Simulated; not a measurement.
Base system: BaTiO3 (space group P4mm, No. 99; a = 3.985 Å, c = 4.201 Å).

(Cell as relaxed with PBE.)

Levels (PAW): PBE (420 eV, scalar-relativistic without spin-orbit coupling); r2SCAN (500 eV, no spin-orbit coupling).

Each level relaxes its own structure.

```csv
base,PBE,r2SCAN
volume per atom,13.35 Å³,12.98 Å³
lattice parameter a,7.531 bohr,7.506 bohr
band gap,1.84 eV,2.23 eV
```

Now apply this change: electrons added to a density of 3.0×10^21 cm⁻³ (0.200 per cell in PBE, 0.195 in r2SCAN's smaller cell), with a uniform compensating background at fixed cell and a 300 K Fermi–Dirac width.

| quantity | PBE | r2SCAN |
|---|---|---|
| Fermi level relative to the doped band's edge (positive inside the band; to 0.05 eV) | +0.40 eV | ? |
| gap between the host's bands | 2.05 eV | ? |
| largest internal atomic displacement | 0.028 Å | ? |
| shift of the gap caused by the change | +0.21 eV | ? |
| gap character | indirect, A → Γ | ? |

Question: What does r2SCAN give?

Answer: 
- Fermi level relative to the doped band's edge (positive inside the band; to 0.05 eV), r2SCAN: +0.30 eV
- gap between the host's bands, r2SCAN: 2.42 eV
- largest internal atomic displacement, r2SCAN: 0.045 Å
- shift of the gap caused by the change, r2SCAN: +0.19 eV
- gap character, r2SCAN: indirect, A → Γ

PBE's Fermi level from band edge lies 0.10 eV above r2SCAN's; PBE's gap between the host's bands lies 0.37 eV below r2SCAN's; PBE's largest internal atomic displacement lies 0.017 Å below r2SCAN's; the two nearly agree on the shift of the gap caused by the change and give the same gap character. Neither level is exact; r2SCAN is the comparison here, not a measurement.

Charged cell with a jellium background: band edges are those of the host's band count, and energies are not comparable with the neutral cell. Relaxations can't break the symmetry they start with, and stability was not tested. Run without spin polarisation: BaTiO3.
